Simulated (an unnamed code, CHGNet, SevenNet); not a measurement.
# AgSbTe2 (R-3m, No. 166, 4 atoms in the cell; start mp-12360): properties by level of theory

```csv
level (code),lattice parameter a (Å),lattice parameter c (Å)
CHGNet 0.3.0,4.300,…
SevenNet-l3i5,4.356,…
PBE-D4 (unnamed code),…,…
r²SCAN-D4 (unnamed code),4.316,20.746
```

**Question.** Some entries are withheld; supply them.

**Answer.** 
- CHGNet 0.3.0, lattice parameter c (Å): 21.474
- SevenNet-l3i5, lattice parameter c (Å): 20.978
- PBE-D4 (unnamed code), lattice parameter a (Å): 4.290
- PBE-D4 (unnamed code), lattice parameter c (Å): 20.457

Caveats: the relaxation could not lower the start's symmetry, so the cell can be a saddle point above a distorted one (CHGNet 0.3.0, SevenNet-l3i5, PBE-D4, r²SCAN-D4). The unnamed code's density-functional and Hartree–Fock values are scalar-relativistic unless marked +SOC, with PAW data made under PBE.

Static lattice: no zero-point or thermal effects.

A start named mp-… is a Materials Project structure, which need not be a measured phase.
